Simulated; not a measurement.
ZnS in the zinc blende type, held in plane at the (110) lattices named (for MgS that of its zinc blende form, not of the stable rock salt) and relaxed along the normal at PBE; tensile side. Left out are strains over 5 %, unequal in-plane strains and gaps under 0.1 eV.

Method: PBE (plane waves to 420 eV, PAW). Scalar-relativistic, without spin–orbit coupling, which changes the gap of ZnS only slightly.

```
in-plane lattice of  in-plane strain (%)  PBE gap (eV)
-------------------  -------------------  ------------
Si                                0.5200          1.96
GaP                                1.160          1.89
AlP                                1.190          1.88
Si +1 %                            1.520          1.85
Si +2 %                            2.530      withheld
Si +3 %                            3.530          1.60
BeTe                               4.050          1.53
MgS                                4.680          1.45
```

Task: Fit y = a + b x to the rows shown by least squares, with x the second column and y the third, and predict the withheld row.

Result: The fit gives a = 2.030 and b = -0.123, with a root-mean-square miss of 0.005 on the rows shown. At x = 2.530 it predicts 1.72; the run gives 1.73, a miss of -0.01.
